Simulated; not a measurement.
Si (Fd-3m), PBEsol with spin-orbit coupling, rigid bands: Condition of this run: hydrostatic pressure 2 GPa (the target of the relaxation). band gap 0.41 eV, N_c = 2.89e19 cm⁻³ and N_v = 2.18e19 cm⁻³ at 300 K, conductivity masses of 0.281 mₑ (electrons) and 0.354 mₑ (holes). Take k_BT = 0.02585 eV.

Problem. What built-in voltage has an abrupt junction with N_A = 1e17 and N_D = 1e18 cm⁻³, all dopants ionised?

Solution. V_bi = E_g/e − (k_BT/e) ln(N_c N_v/(N_A N_D)) = 0.41 − 0.02585 × 8.75 = 0.18 V. It follows the computed gap one for one, and PBEsol strongly underestimates silicon's gap, so a real junction has a much larger built-in voltage.

Problem. A film of it is 5 nm thick. Estimate the confinement energies in an infinite well.

Solution. ħ²π²/(2m t²) = 0.376 eV·nm²/(m/mₑ × t²) gives 53.5 meV for electrons and 42.5 meV for holes, so the gap would widen to about 0.51 eV. Finite barriers and nonparabolic bands lower this, and with several valleys or bands the heaviest mass along the normal sets the lowest level, not this average.

Problem. What thermal injection velocity √(2k_BT/πm) limits a ballistic channel?

Solution. 1.01e7 cm/s for electrons and 9.04e6 cm/s for holes, a ratio of √(m_h/m_e) = 1.12, for dilute carriers.

Rigid, parabolic bands with the computed gap; masses take one relaxation time for all states.
